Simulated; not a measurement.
Consider BeSe in the zinc blende structure (space group F-43m, No. 216; a = 5.129 Å).

Levels (PAW): PBEsol (420 eV, no spin-orbit coupling); PBEsol+SOC (420 eV, with spin-orbit coupling).

The geometry is relaxed with PBEsol.

- PBEsol band gap: 2.47 eV
- PBEsol valence-band top at Γ: 0.00, 0.00, 0.00 eV

Task: Predict the band gap, hole mass and valence-band top at Γ from PBEsol+SOC.

Result: The band gap shrinks by 0.145 eV, from 2.47 eV to 2.32 eV; the hole mass (degenerate bands, along [100]) amounts to 0.27, 0.44 mₑ (at Γ); the valence-band top at Γ (three highest Kramers pairs, from the VBM) changes from 0.00, 0.00, 0.00 eV to 0.00, 0.00, -0.45 eV. The threefold valence maximum splits by Δso ≈ 0.45 eV.

Single points use the geometry relaxed with PBEsol. Differences between runs with and without spin-orbit coupling are approximate. Effective masses come from finite differences of ±0.01 Å⁻¹. No phonon test of stability was made.
